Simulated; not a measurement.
# A computed series for K3MoF6: element substitutions

Start from K3MoF6 (space group Fm-3m, No. 225; a = 8.9798 Å; ferromagnetic; a cell from a computed database, its experimental status unchecked).

Each row replaces one element on all its sites; cell and atoms are relaxed.

Computed with an electronic-structure code, PBEsol, PAW, cutoff 420 eV, no spin-orbit coupling, earlier PAW set.

```tsv
variant	lattice parameter a	band gap
base	8.980 Å	1.28 eV
Mo → W	8.999 Å	0.31 eV
F → Cl	10.593 Å	1.32 eV
Mo → Te	9.373 Å	zero
```

The magnetic state is the one reached from the starting moments; the real material's order can differ, and small cells can't hold many antiferromagnetic ones. Spin-orbit coupling, missing from the scalar runs, can matter with W. Whether these cells are dynamically stable was not tested. As relaxed here, K3TeF6 is a hypothetical phase, not in the database extracts checked. For K3MoCl6 in this form, whether it has been made was not checked. Where the two band edges lie in opposite spin channels, the gap is a spin-flip gap. Spin-polarised in the final run: K3WF6, base and K3MoCl6; the other runs are not. An odd electron count without spin: K3TeF6.
